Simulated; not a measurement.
**Cotunnite ZrO₂ (model structure): volume per atom by level of theory**

No measured value is used here.

```json
[
 {"level (code)": "LDA", "value (Å³/atom)": "9.70"},
 {"level (code)": "PBE", "value (Å³/atom)": "10.31"},
 {"level (code)": "PBEsol", "value (Å³/atom)": "9.94"},
 {"level (code)": "PBE-D3(BJ)", "value (Å³/atom)": "10.09"},
 {"level (code)": "PBE-D4", "value (Å³/atom)": "10.13"},
 {"level (code)": "rVV10", "value (Å³/atom)": "10.46"},
 {"level (code)": "r²SCAN", "value (Å³/atom)": "10.11"}
]
```

The program's density-functional and Hartree–Fock values are scalar-relativistic unless marked +SOC, with PAW data made under PBE.

The starting cell was built from the cotunnite prototype (Pnma) and relaxed at each level without applied pressure. Cotunnite ZrO₂ is known as a high-pressure phase.

The program is an electronic-structure code.
